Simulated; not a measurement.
A 31-atom cell of Cu vacancy + Pt on the Cu site in fcc Cu, charge 0, off equilibrium (a step of a relaxation). All values below come from PBE, PAW (plane waves to 420 eV). 6×6×6 shifted k-points, no spin polarisation. The relaxation began from host sites. No random moves were made, so the site's symmetry is held.

```
31
Lattice="7.260 0.000 0.000 0.000 7.260 0.000 0.000 0.000 7.260" Properties=species:S:1:pos:R:3 pbc="T T T"
Pt     0.000     1.792     1.792
Cu     1.821    -0.012     1.809
Cu     1.821     1.809    -0.012
Cu     0.000    -0.013     3.642
Cu     0.000     1.808     5.454
Cu     1.809    -0.002     5.453
Cu     1.825     1.812     3.643
Cu     0.000     3.642    -0.013
Cu     0.000     5.454     1.808
Cu     1.825     3.643     1.812
Cu     1.809     5.453    -0.002
Cu     0.000     3.637     3.637
Cu     0.000     5.452     5.452
Cu     1.815     3.633     5.447
Cu     1.815     5.447     3.633
Cu     3.630    -0.002    -0.002
Cu     3.630     1.813     1.813
Cu     5.439    -0.012     1.809
Cu     5.439     1.809    -0.012
Cu     3.630    -0.003     3.633
Cu     3.630     1.813     5.448
Cu     5.451    -0.002     5.453
Cu     5.435     1.812     3.643
Cu     3.630     3.633    -0.003
Cu     3.630     5.448     1.813
Cu     5.435     3.643     1.812
Cu     5.451     5.453    -0.002
Cu     3.630     3.632     3.632
Cu     3.630     5.448     5.448
Cu     5.445     3.633     5.447
Cu     5.445     5.447     3.633
```

Task: Which atoms (counted from 1) feel the largest forces, and how much energy is released by the end of this relaxation?

Result: 
```json
[
 {"atom": "Pt1", "Fx": "0.00", "Fy": "-0.14", "Fz": "-0.14", "size (eV/Å)": "0.20"},
 {"atom": "Cu4", "Fx": "0.00", "Fy": "-0.14", "Fz": "0.14", "size (eV/Å)": "0.20"},
 {"atom": "Cu8", "Fx": "0.00", "Fy": "0.14", "Fz": "-0.14", "size (eV/Å)": "0.20"},
 {"atom": "Cu7", "Fx": "0.12", "Fy": "-0.01", "Fz": "0.15", "size (eV/Å)": "0.19"},
 {"atom": "Cu10", "Fx": "0.12", "Fy": "0.15", "Fz": "-0.01", "size (eV/Å)": "0.19"},
 {"atom": "Cu23", "Fx": "-0.12", "Fy": "-0.01", "Fz": "0.15", "size (eV/Å)": "0.19"},
 {"atom": "Cu26", "Fx": "-0.12", "Fy": "0.15", "Fz": "-0.01", "size (eV/Å)": "0.19"},
 {"atom": "Cu3", "Fx": "0.06", "Fy": "-0.10", "Fz": "-0.15", "size (eV/Å)": "0.19"},
 {"atom": "Cu18", "Fx": "-0.06", "Fy": "-0.15", "Fz": "-0.10", "size (eV/Å)": "0.19"},
 {"atom": "Cu19", "Fx": "-0.06", "Fy": "-0.10", "Fz": "-0.15", "size (eV/Å)": "0.19"},
 {"atom": "Cu2", "Fx": "0.06", "Fy": "-0.15", "Fz": "-0.10", "size (eV/Å)": "0.19"}
]
```
Relaxation lowers the energy by 0.029 eV.
